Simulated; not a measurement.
Output of an unnamed-code run (abridged):

```
WARN basis.ecutwfc = 420 eV, the default
basis.fft_grid_basis auto: the FFT boxes are laid along the combinations [[1, 0, -1], [0, 1, -1], [0, 0, 1]] of the cell's own vectors, 3.685, 3.685 and 13.031 …
Pseudopotentials: kind: paw
Pseudopotential: Mg, paw, valence charge 10
Pseudopotential: Al, paw, valence charge 3
Pseudopotential: S, paw, valence charge 6
Crystal: 7 atoms, lattice volume = 151.199 Å³
Basis set: ecut = 420 eV, 2953 PW (Γ), FFT grids on a1−a3, a2−a3, a3, exchange–correlation on 50×50×180 points (8 copies of the dense FFT grid, shifted against one another)
Bands: 27, of which v1, the nominal top of the filled ones, is band 20 counted from 1 (19 counted from 0)
Symmetry: 12 space group operations
Space group: R-3m (ITA 166), of the structure as read, at distance tolerance 5.3e-5 Å
k-points: 32 of 216
PAW frozen core: Mg, regenerated for the run's functional, and the local potential with it
PAW frozen core: Al, regenerated for the run's functional, and the local potential with it
PAW frozen core: S, regenerated for the run's functional, and the local potential with it
Initial density: superposition of atomic densities (chi_scale 0.1, normalization cell, long waves 42 % of neutral atoms (reshape's long-wave potential 1.42 eV rms, cloud 2.46 Å wide))
Initial wavefunctions: pseudopotential atomic-orbital guess
Eigensolver: davidson
Functional: x = pbesol(κ = 0.804, μ = 0.12345679012345678), c = pbesol(β = 0.046)
SCF iter   1: F=—  HF=-6510.973843 eV  |F-HF|=—  |Δ(HF+E_count)|=         —  Δρ=4.06e-2  dr2=8.54e0  ethr=3.10e-3  ⟨swp⟩=5.7  Hψ=4079  notcnv=0  defer=133
all-band conjugate gradients solve this SCF's bands
preconditioner: auto → Resta (q_TF=auto, 2.186 Å⁻¹)
SCF iter   2: F=—  HF=-6509.222842 eV  |F-HF|=—  |Δ(HF+E_count)|=    1.75e0  Δρ=2.11e-2  dr2=1.14e0  ethr=3.10e-3  ⟨swp⟩=4.5  Hψ=2008  notcnv=0  defer=151
SCF iter   3: F=—  HF=-6508.933420 eV  |F-HF|=—  |Δ(HF+E_count)|=   2.89e-1  Δρ=6.81e-3  dr2=8.12e-2  ethr=2.86e-3  ⟨swp⟩=2.6  Hψ=1289  notcnv=0  defer=157
SCF iter   4: F=—  HF=-6508.925045 eV  |F-HF|=—  |Δ(HF+E_count)|=   8.37e-3  Δρ=1.55e-3  dr2=5.23e-3  ethr=2.03e-4  ⟨swp⟩=3.2  Hψ=1273  notcnv=0  defer=160
SCF iter   5: F=—  HF=-6508.925545 eV  |F-HF|=—  |Δ(HF+E_count)|=   5.00e-4  Δρ=4.69e-4  dr2=4.10e-4  ethr=1.31e-5  ⟨swp⟩=2.5  Hψ=1277  notcnv=0  defer=160
SCF iter   6: F=—  HF=-6508.925953 eV  |F-HF|=—  |Δ(HF+E_count)|=   4.08e-4  Δρ=1.09e-4  dr2=2.82e-5  ethr=1.02e-6  ⟨swp⟩=2.0  Hψ=1288  notcnv=0  defer=160
SCF iter   7: F=—  HF=-6508.926026 eV  |F-HF|=—  |Δ(HF+E_count)|=   7.31e-5  Δρ=2.54e-5  dr2=1.55e-6  ethr=7.06e-8  ⟨swp⟩=2.0  Hψ=1316  notcnv=0  defer=159
SCF iter   8: F=—  HF=-6508.926031 eV  |F-HF|=—  |Δ(HF+E_count)|=   5.54e-6  Δρ=6.58e-6  dr2=1.55e-7  ethr=3.86e-9  ⟨swp⟩=2.1  Hψ=1296  notcnv=0  defer=159
SCF iter   9: F=-6508.926032 eV  HF=-6508.926032 eV  |F-HF|=3.07e-8  |Δ(HF+E_count)|=   4.85e-7  Δρ=2.34e-6  dr2=1.67e-8  ethr=2.50e-10  ⟨swp⟩=15.5  Hψ=6099  notcnv=0
SCF 1 converged in 9 iterations: F = -6508.926032 eV  dr2 = 1.67e-8
SCF converged after 9 iterations
Free energy (F): -6508.926032 eV
Harris-Foulkes:  -6508.926032 eV  (|F-HF|=3.07e-8)
Internal energy: -6508.926032 eV  (E = F + TS)
E sigma→0 (E₀):  -6508.926032 eV
Fermi energy:    4.483804 eV
--- Per-component energies (eV) ---
  E_band       = -387.348849
  E_kinetic    = 543.212882
  E_local      = -3662.936684  (includes V_loc(G=0)·N_el)
  E_nonlocal   = 353.001477
  E_hartree    = 1446.746090
  E_xc         = -455.452693
  E_vxc        = -426.072665  (∫ρ·V_xc dr)
  E_paw        = -3572.381772  (= ΣΔE_a)
  E_vpaw       = -88.042837  (= ΣTr[D̂ρ^β])
  E_aug_tail   = -0.000150  (compensation charges beyond the density's cutoff)
  E_ewald      = -1161.460120
  E_core_change = 0.344938  (= ΣΔE_core)
  E_smearing   = -0.000000  (= −TS)
  E_closure    = 0.000000  (closes the sum)
  Σ components = -6508.926032   (vs F -6508.926032, Δ=0.00e0)
--- Forces (eV/Å), atoms counted from 1 ---
  atom   1  Mg    -0.00000000     0.00000000     0.00000000
  atom   2  Al     0.00000000    -0.00000000    -0.07320221
  atom   3  Al    -0.00000000     0.00000000     0.07320221
  atom   4  S      0.00000000     0.00000000     0.08749584
  atom   5  S     -0.00000000    -0.00000000    -0.08749584
  atom   6  S      0.00000000     0.00000000     0.15885570
  atom   7  S     -0.00000000    -0.00000000    -0.15885570
  max |Σ_I F_I| component: 2.78e-17 eV/Å
--- Stress (GPa, compression-positive) ---
       -0.202744       0.000000      -0.000000
        0.000000      -0.202744       0.000000
       -0.000000       0.000000       0.677792
  P = ⅓ Tr σ = 0.0908 GPa (0.908 kbar)
  The stress holds the Pulay correction. Without it, at fixed plane waves, as pw.x and ABINIT print it: P = 0.0734 GPa
--- Band table (eV; the first three rows and the last of 32) ---
  k-point 0: bands = ["-69.4494", "-36.4012", "-36.4012", "-36.3795", "-9.4384", "-9.3709", "-8.0551", "-7.2442", "-1.2035", "0.1396", "1.4314", "2.1425", "2.1425", "2.1630", "2.1630", "3.0771", "4.0564", "4.0564", "4.4838", "4.4838", "6.5306", [...]
  k-point 1: bands = ["-69.4493", "-36.4026", "-36.4015", "-36.3793", "-9.2176", "-9.1565", "-7.8695", "-7.1384", "-1.0317", "0.0327", "0.9276", "1.0795", "1.5051", "1.8504", "1.8759", "2.9623", "3.1109", "3.6375", "3.7840", "4.3794", "7.5052", [...]
  k-point 2: bands = ["-69.4492", "-36.4054", "-36.4022", "-36.3789", "-8.6851", "-8.6453", "-7.4375", "-6.9524", "-1.4127", "-1.2513", "0.1680", "0.6790", "0.9812", "1.3749", "1.4024", "2.2770", "2.3911", "2.8945", "3.3540", "4.1157", "6.8942", [...]
  k-point 31: bands = ["-69.4494", "-36.4012", "-36.4012", "-36.3795", "-9.4164", "-9.3950", "-8.0480", "-7.2505", "-1.1102", "-0.1387", "1.9184", "2.1438", "2.1438", "2.1617", "2.1617", "2.7053", "4.0567", "4.0567", "4.4835", "4.4835", "6.7552", [...]
```

The structure:

```xyz
7
Lattice="1.8426 1.0638 12.8562 -1.8426 1.0638 12.8562 0.0000 -2.1276 12.8562" Properties=species:S:1:pos:R:3 pbc="T T T"
Mg     0.0000     0.0000     0.0000
Al     0.0000     0.0000     9.3336
Al     0.0000     0.0000    29.2349
S      0.0000     0.0000     4.4824
S      0.0000     0.0000    34.0860
S      0.0000     0.0000    11.4861
S      0.0000     0.0000    27.0824
```

Q: Write an input that gives this output.

A: Other spellings and defaults could give the same log, and not every line can be read from it. The input that was run (DFT, PBEsol, plane waves, PAW files made with PBE):

Unnamed-code input:
```yaml
# Mg(AlS2)2
crystal:
  lattice:
    - [1.842568, 1.063808, 12.856155]
    - [-1.842568, 1.063808, 12.856155]
    - [0.000000, -2.127615, 12.856155]
  atoms:
    - { symbol: Mg, position_ang: [0.000000, 0.000000, 0.000000] }
    - { symbol: Al, position_ang: [-0.000000, 0.000000, 9.333569] }
    - { symbol: Al, position_ang: [-0.000000, 0.000001, 29.234896] }
    - { symbol: S, position_ang: [-0.000000, 0.000000, 4.482427] }
    - { symbol: S, position_ang: [-0.000000, 0.000001, 34.086038] }
    - { symbol: S, position_ang: [-0.000000, 0.000000, 11.486075] }
    - { symbol: S, position_ang: [-0.000000, 0.000001, 27.082390] }
kpoints:
  mp_grid: { grid: [6, 6, 6] }
hamiltonian:
  xc: pbesol
  pseudopotentials: { paw: { folder: ./paw }, kind: paw }
scf:
  occupations: { method: fixed }
output:
  forces: true
  eigenvalues: true
  stress: true
```

The starting cell comes from a database of computed structures (which also holds hypothetical and non-ambient phases and stackings), without a prior relaxation at this level. Its lattice was rescaled by a random factor within 2.5 % of one. The unnamed code's pressure includes its estimate of the finite-basis (Pulay) stress.

The unnamed code is an electronic-structure program.
